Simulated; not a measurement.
The starting structures come from a database of crystals and need not be the phases stable at ambient conditions.

Consider the following.

```
CELL_PARAMETERS angstrom
      4.61119     0.00000     0.00000
     -2.30559     7.62372     0.00000
      2.30559     0.69727     3.93206
ATOMIC_POSITIONS crystal
  Mg 0.00164 0.50246 0.49918
  Cd 0.99899 0.99848 0.00051
  Te 0.74677 0.62015 0.12662
  Te 0.75258 0.12887 0.62371
```

Space group of this cell: R3m. The cell is taken as given; by PBEsol its mean pressure is -0.9 GPa.

Computed with PBEsol (plane waves, PAW).

The current runs along the normal of the first two printed vectors; no spin-orbit coupling. Scaled by the factor s: all lengths (ions clamped). Meshes 8×8×8 and 8×4 across the current in all rows.

| s | mean pressure (GPa) | band gap (eV) |
|---|---|---|
| 0.98 | 1.5 | 1.40 |
| 1.00 | -0.9 | 1.20 |
| 1.02 | -2.7 | ? |

Problem. Take the slope of the band gap against ln s from the two given rows, extrapolate to s = 1.02, and say what the run there gives.

Solution. Slope = (1.40 − 1.20) / ln 0.98 = -9.90 eV. The line gives 1.20 + (-9.90) × ln 1.02 = 1.00 eV. The run gives 1.02 eV, which agrees with the line within the rounding of the tabulated gaps.
